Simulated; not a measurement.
# A computed series for GaP: response to strain

Start from GaP in the zinc blende structure (space group F-43m, No. 216; a = 5.5060 Å). Axes: x, y, z lie along the cube axes.

Strains are applied to the cell and any free atomic positions relax; under biaxial strain the out-of-plane vector relaxes too.

All numbers come from PBE, no SOC.

```tsv
biaxial strain, plane normal [001], relaxed out of plane (%)	band gap (eV)
0	1.58
0.5	1.50
1	?
1.5	1.34
2	1.26
2.5	1.18
3	1.11
```

Question: Fit E_g = E₀ + Dε (ε in %) to the rows shown and predict the withheld row.

Answer: Least squares on the printed values gives E₀ = 1.58 eV, D = -158 meV per % of strain (largest residual 0.01 eV); this predicts 1.42 eV, and the run gives 1.42 eV, in agreement.

Whether these cells are dynamically stable was not tested.
